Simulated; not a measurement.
SnCl (P6₃mc, No. 186; start mp-978928), treated with r²SCAN (PAW).

The input as run:

Input:
```yaml
crystal:
  lattice:
    - [3.4704354349, 0.0, 0.0]
    - [-1.7352177175, 3.0054852488, 0.0]
    - [0.0, 0.0, 10.4752408759]
  atoms:
    - { symbol: Sn, position: [0.3333333333, 0.6666666667, 0.3050901861] }
    - { symbol: Sn, position: [0.6666666667, 0.3333333333, 0.8050901861] }
    - { symbol: Cl, position: [0.3333333333, 0.6666666667, 0.0699098139] }
    - { symbol: Cl, position: [0.6666666667, 0.3333333333, 0.5699098139] }
basis:
  ecutwfc: 560
  ecutrho_ratio: 4
  xc_grid: 3
kpoints:
  mp_grid: { grid: [18, 18, 6] }
hamiltonian:
  xc: r2scan
  dispersion: none
  pseudopotentials: { kind: paw }
scf:
  occupations: { method: fermi_dirac, width: 0.05 }
output:
  forces: true
  stress: true
  eigenvalues: true
relax:
  f_tol: 0.004
  escape_saddle: false
  max_steps: 80
  cell: { stress_tol: 0.02, fix: [volume] }
```

Output (set-up and result lines):

```
Relaxation: its limit of steps is 80 (relax.max_steps)
Crystal: 4 atoms, lattice volume = 109.260 Å³
Basis set: ecut = 560 eV, 3293 PW (Γ), exchange–correlation on 81×81×243 points (27 copies of the dense FFT grid, shifted against one another)
Bands: 26, of which v1, the nominal top of the filled ones, is band 21 counted from 1 (20 counted from 0)
Symmetry: 12 space group operations
Space group: P63mc (ITA 186), of the structure as read, at distance tolerance 4.8e-5 Å
k-points: 148 of 1944 (time reversal used)
Functional: x = r2scan, c = r2scan; τ floored in thin density (d = 2e-4 eV/Å³)
SCF iter   1: F=—  HF=-14246.669983 eV  |F-HF|=—  |Δ(HF+E_count)|=         —  Δρ=5.10e-3  dr2=2.50e-2  dr2_τ=1.05e-2
SCF iter   2: F=—  HF=-14246.690969 eV  |F-HF|=—  |Δ(HF+E_count)|=   2.10e-2  Δρ=2.98e-3  dr2=1.49e-2  dr2_τ=1.00e-4
  ...
SCF 1 converged in 8 iterations: F = -14246.687168 eV  dr2 = 1.10e-8
Crystal: 4 atoms, lattice volume = 109.260 Å³
Initial density: handed on by an earlier stage of this run
SCF 2 converged in 6 iterations: F = -14246.689194 eV  dr2 = 1.52e-7
Crystal: 4 atoms, lattice volume = 109.260 Å³
Basis set: ecut = 560 eV, 3317 PW (Γ), exchange–correlation on 81×81×243 points (27 copies of the dense FFT grid, shifted against one another)
SCF 3 converged in 6 iterations: F = -14246.689934 eV  dr2 = 3.65e-8
Crystal: 4 atoms, lattice volume = 109.260 Å³
Basis set: ecut = 560 eV, 3329 PW (Γ), exchange–correlation on 81×81×243 points (27 copies of the dense FFT grid, shifted against one another)
SCF 4 converged in 6 iterations: F = -14246.689969 eV  dr2 = 1.48e-9
Crystal: 4 atoms, lattice volume = 109.260 Å³
Basis set: ecut = 560 eV, 3329 PW (Γ), exchange–correlation on 81×81×270 points (27 copies of the dense FFT grid, shifted against one another)
SCF iter   7: F=—  HF=-14246.689969 eV  |F-HF|=—  |Δ(HF+E_count)|=  1.64e-11  Δρ=1.33e-7  dr2=1.23e-11  dr2_τ=2.10e-12
SCF iter   8: F=-14246.689969 eV  HF=-14246.689969 eV  |F-HF|=5.46e-12  |Δ(HF+E_count)|=  3.64e-12  Δρ=6.19e-8  dr2=2.37e-12  dr2_τ=4.74e-13
SCF 5 converged in 8 iterations: F = -14246.689969 eV  dr2 = 2.37e-12
SCF converged after 8 iterations
Free energy (F): -14246.689969 eV
Internal energy: -14246.682119 eV  (E = F + TS)
E sigma→0 (E₀):  -14246.686044 eV
Fermi energy:    6.164111 eV
--- Forces (eV/Å), atoms counted from 1 ---
  atom   1  Sn    -0.00000000     0.00000000     0.00016624
  atom   2  Sn    -0.00000000    -0.00000000     0.00016624
  atom   3  Cl     0.00000000     0.00000000    -0.00017356
  atom   4  Cl     0.00000000    -0.00000000    -0.00017356
--- Stress (GPa, compression-positive) ---
       -0.399619       0.000000      -0.000000
       -0.000000      -0.399619      -0.000000
       -0.000000      -0.000000      -0.398781
  P = ⅓ Tr σ = -0.3993 GPa (-3.993 kbar)
```

The cell is one volume of an energy–volume scan, off the minimum.

The PAW data were made under PBE.

Note: the relaxation could not lower the start's symmetry, so the cell can be a saddle point above a distorted one. Note: the cell has widely spaced layers and the level no dispersion term, so their spacing and the moduli can rest on weak binding.

Computing time: roughly 12 core-minutes.

A start named mp-… is a Materials Project structure, which can be a computed phase never made.
